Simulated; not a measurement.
The parent structure is LaOF (space group P4/nmm, No. 129; a = 4.0401 Å, c = 5.7779 Å; a cell from a computed database, its experimental status unchecked).

Level of theory: PBEsol (plane waves to 420 eV, PAW, without spin-orbit coupling).

Base values:

- Smallest direct gap = 4.69 eV
- Band gap = 4.61 eV
- Pressure = 0.00 GPa
- Width of the top valence band = 0.61 eV

The change: every lattice vector is stretched by 0.64 %, atoms relaxed at fixed cell.

Task: Estimate the effect on the energy relative to the base.

Result: The energy grows by 2.0 meV/atom.

Task: Estimate the effect on the smallest direct gap.

Result: The smallest direct gap drops by 0.026 eV to 4.67 eV.

Task: What happens to the band gap?

Result: The band gap shrinks by 0.03 eV to 4.58 eV.

Task: Predict the new pressure.

Result: The pressure (mean of the normal stresses, compression positive) goes from zero to -2.12 GPa.

Task: What happens to the width of the top valence band?

Result: The width of the top valence band remains 0.61 eV.

The cells carry an imposed strain or load. Whether these cells are dynamically stable was not tested.

The program is a first-principles code.
